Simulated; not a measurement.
# Br on the 1x1 (0001) surface of hexagonal WC (cut with top plane W), one in a 2x2 cell, started at the site 'bridge W-W (span 2.9 Å)'

Computed with r2SCAN, at the PBE geometry (plane waves to 500 eV, PAW).

Model: 29-atom slab, 8.4 Å thick at the start under the adsorbate (thin: gaps and levels are the slab's own), 6x6x1 mesh, Fermi-Dirac 0.1 eV, dipole correction, single point; on the structure that PBE left under its start's symmetry; no spin, no spin-orbit, no U, no dispersion correction. At the end it is bonded to 3 W. In PBE it is, or lies within 0.03 eV of, the lowest of the starts that converged; the order may differ at this level.

```
Quantity                                                                                                                        Value
--------------------------------------------------------------------------------------  ---------------------------------------------
adsorption energy against ½ Br2(g) at the same level                                                                         -2.90 eV
work function of the top face                                                                                                 3.82 eV
change of the work function                                                                                                  -1.25 eV
change of the step from the bottom to the top vacuum level, against the clean slab                                           -1.23 eV
height of the binding atom over the mean of the host atoms within 0.3 Å of the top one                                        1.984 Å
nearest host atoms of the binding atom                                                          W at 2.64 Å, W at 2.64 Å, W at 2.64 Å
note                                                                                    the adsorbate left its starting site by 0.8 Å
cost                                                                                                    around 5 core-minutes (rough)
```

A negative adsorption energy means that the adsorbate is more stable on the surface than in its reference.
